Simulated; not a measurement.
Consider the following.

Host crystal: hexagonal WC, a metal or without a clear band gap (PBE).

End structure of F on the 1x1 (0001) surface of hexagonal WC (cut with top plane W), one in a 2x2 cell, started at the site 'over C at depth 1.4 Å':

```
CELL_PARAMETERS angstrom
      5.84411     0.00000     0.00000
     -2.92206     5.06115     0.00000
      0.00000     0.00000    28.00000
ATOMIC_POSITIONS crystal
  W  0.00000 0.00000 0.34912
  W  0.00000 0.50000 0.34912
  W  0.50000 0.00000 0.34912
  W  0.50000 0.50000 0.34912
  C  0.33333 0.16667 0.39763
  C  0.33333 0.66667 0.39763
  C  0.83333 0.16667 0.39763
  C  0.83333 0.66667 0.39763
  W  0.00000 0.00000 0.44911
  W  0.00000 0.50000 0.44911
  W  0.50000 0.00000 0.44911
  W  0.50000 0.50000 0.44911
  C  0.33333 0.16667 0.50035
  C  0.33313 0.66657 0.50016
  C  0.83343 0.16687 0.50016
  C  0.83343 0.66657 0.50016
  W  0.99956 0.99978 0.55076
  W  0.00000 0.50000 0.55089
  W  0.50022 0.99978 0.55076
  W  0.50022 0.50044 0.55076
  C  0.33333 0.16667 0.60290
  C  0.33341 0.66671 0.60262
  C  0.83329 0.16659 0.60262
  C  0.83329 0.66671 0.60262
  W  0.99216 0.99608 0.65087
  W  0.00000 0.50000 0.65090
  W  0.50392 0.99608 0.65087
  W  0.50392 0.50784 0.65087
  F  0.33333 0.16667 0.70115
```

Slab: 29 atoms, 8.4 Å thick at the start under the adsorbate (thin: gaps and levels are the slab's own); k 6x6x1, smearing 0.1 eV, dipole-corrected; single point; on the structure that PBE left under its start's symmetry; no spin, no spin-orbit, no U, no dispersion correction. At the end it is bonded to 3 W. In PBE it is, or lies within 0.03 eV of, the lowest of the starts that converged; the order may differ at this level.

A negative adsorption energy means that the adsorbate is more stable on the surface than in its reference.

Question: What is the computed change of the step from the bottom to the top vacuum level, against the clean slab (r2SCAN, at the PBE geometry)?

Answer: -0.56 eV

Question: Give the change of the work function at the level r2SCAN, at the PBE geometry.

Answer: -0.58 eV

Question: What adsorption energy against ½ F2(g) at the same level does r2SCAN, at the PBE geometry give?

Answer: -4.21 eV

Question: Give the work function of the top face at the level r2SCAN, at the PBE geometry.

Answer: 4.49 eV
